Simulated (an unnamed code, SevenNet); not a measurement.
For cubic perovskite CsPbF₃, the machine-learned potential SevenNet-0 (trained on PBE and PBE+U data) gives:

```
Quantity               Result
-------------------  --------
lattice parameter a   4.899 Å
bulk modulus B0      38.9 GPa
```

**Question.** What does PBE0 in the unnamed code (PAW) give for the same quantities?

**Answer.** 
- lattice constant a: 4.865 Å (falls by 0.7 %)
- bulk modulus: 41.9 GPa (goes up by 7.7 %)

Changes are worked out from the printed values.

Unless a cell is named, each level is at its own relaxed cell (SevenNet-0 23.52, PBE0 23.03 Å³/atom).

Levels without +SOC leave out spin–orbit coupling, which shifts energies and cells of such heavy elements.

The unnamed code's density-functional and Hartree–Fock values are scalar-relativistic unless marked +SOC, with PAW data made under PBE.

The unnamed code is an electronic-structure program.
